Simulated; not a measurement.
A periodic cell of LiF (rock salt) whose third vector is tilted, so that it holds one planar fault; atoms relaxed along the normal.

```xyz
20
Lattice="4.0682 0.0000 0.0000 0.0000 2.8767 0.0000 0.0000 1.4383 14.3834" Properties=species:S:1:pos:R:3 pbc="T T T"
Li     0.0000     0.0000    13.4475
F      2.0341     0.0000    13.4699
Li     2.0341     1.4383     0.9358
F      0.0000     1.4383     0.9134
Li     0.0000     0.0000     2.2154
F      2.0341     0.0000     2.2260
Li     2.0341     1.4383     3.6781
F      0.0000     1.4383     3.6739
Li     0.0000     0.0000     5.0700
F      2.0341     0.0000     5.0710
Li     2.0341     1.4383     6.4888
F      0.0000     1.4383     6.4884
Li     0.0000     0.0000     7.8946
F      2.0341     0.0000     7.8950
Li     2.0341     1.4383     9.3134
F      0.0000     1.4383     9.3123
Li     0.0000     0.0000    10.7053
F      2.0341     0.0000    10.7094
Li     2.0341     1.4383    12.1680
F      0.0000     1.4383    12.1574
```

k-points: Γ-centred 7×9×2 mesh; occupations: Fermi-Dirac, 0.050 eV; spin polarisation not allowed. Spin-orbit coupling is left out.

Problem. By how much is the crystal slipped, and what fault energy does PBE give against the unslipped cell?

Solution. On the {110} plane the upper crystal moved by 6/12 of 1/2<110>, a shift of (0.00, 1.44) Å; the fault energy is 306 mJ/m² at the held height of the stack.
